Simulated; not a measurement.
Levels about the gap of amorphous B30C30 (60 atoms in a cell of 504 Å³, 2.26 g/cm³; zone centre alone, so wide bands show as single levels with stretches between that a denser mesh fills), at the geometry that PBE relaxed, where it gives 0.0 GPa on a denser mesh. The participation number counts the atoms over which a state spreads; weights are charges in smoothed Voronoi cells. The levels come from a single point, so bond lengths are those of that geometry. Method of the levels: r2SCAN, scalar-relativistic without spin-orbit coupling. Sampling: the zone centre alone; Fermi-Dirac width 0.01 eV; collinear spin, started from moments on atoms (at the end a net moment of 0.0 μB, with unpaired spins of both signs, a broken-symmetry state; no other order was tried). The spacing between the highest filled and lowest empty level is a value of this cell at the zone centre alone.

The cell was made by melting and quenching with the CHGNet potential and then relaxed with DFT. The hot cell started wider than the set density and was brought back towards it in steps. It is the lowest in DFT energy of 2 quenches. It is a model cell: composition and starting density were chosen by hand, and all elements were melted together. No dispersion term was used. Its density started from a set value of 2.20 and ended at 2.26 g/cm³. Cooling (nominally 730 K/ps over its main leg) ran many orders faster than in experiment, which tends to leave more defects and strain. A cell of this size samples the disorder only roughly. The volume was free in the relaxation, at fixed shape. Stress components on the final sampling reach 2.0 GPa. On a 2×2×2 Γ-centred mesh force components of up to 0.38 eV/Å stay, since the relaxation ran on one k-point at (1/4, 1/4, 1/4).

```
E - E(highest filled), eV  filling  spin  participation number       largest on  weight C  weight B
-------------------------  -------  ----  --------------------  ---------------  --------  --------
-0.70                       filled    dn                  34.1  C, 3 neighbours      0.57      0.43
-0.55                       filled    up                  29.3  C, 4 neighbours      0.59      0.41
-0.53                       filled    dn                  27.5  C, 4 neighbours      0.60      0.40
-0.23                       filled    dn                  29.8  C, 3 neighbours      0.53      0.47
-0.18                       filled    up                  32.8  C, 3 neighbours      0.54      0.46
-0.01                       filled    dn                  27.3  C, 4 neighbours      0.57      0.43
0.00                        filled    up                  26.9  C, 4 neighbours      0.58      0.42
0.31                         empty    up                  29.0  C, 4 neighbours      0.56      0.44
0.36                         empty    dn                  24.0  C, 4 neighbours      0.61      0.39
0.75                         empty    up                  21.6  C, 3 neighbours      0.53      0.47
0.76                         empty    dn                  21.7  C, 3 neighbours      0.52      0.48
1.23                         empty    up                  27.3  C, 3 neighbours      0.55      0.45
1.26                         empty    dn                  27.5  C, 3 neighbours      0.55      0.45
1.58                         empty    dn                  24.0  B, 4 neighbours      0.40      0.60
```

Most localised among these is the empty level at +0.75 eV, though it too spreads over many atoms (participation number 21.6). Its largest weight is on a C atom with 3 neighbours (C 1.42 Å, B 1.51 Å, B 1.55 Å).
